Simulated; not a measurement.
Given:

```
CELL_PARAMETERS angstrom
      0.00000     3.09811     3.09811
      3.12814    -0.03003     3.12814
      3.12814     3.12814    -0.03003
ATOMIC_POSITIONS crystal
  Zr 0.00000 0.00000 0.00000
  S  0.24755 0.25245 0.25245
  S  0.75245 0.74755 0.74755
```

This is a hypothetical fluorite-type form of ZrS2 held under a small shear strain, not the layered structure that the real compound takes. No spin polarisation.

All numbers come from r2SCAN, without spin-orbit coupling. Settings: 9×9×9 k-points, 0.05 eV Fermi–Dirac smearing.

### Question
Predict the space group.

### Answer
Immm (No. 71).

### Question
What gap character does the calculation give?

### Answer
Indirect, X → Γ.

Gaps are Kohn–Sham eigenvalue differences; semilocal functionals usually give less than the measured gap. No symmetry-breaking start was tried, so stability is untested. Gaps this small are within the error of the level of theory; whether a gap is open can change with it.
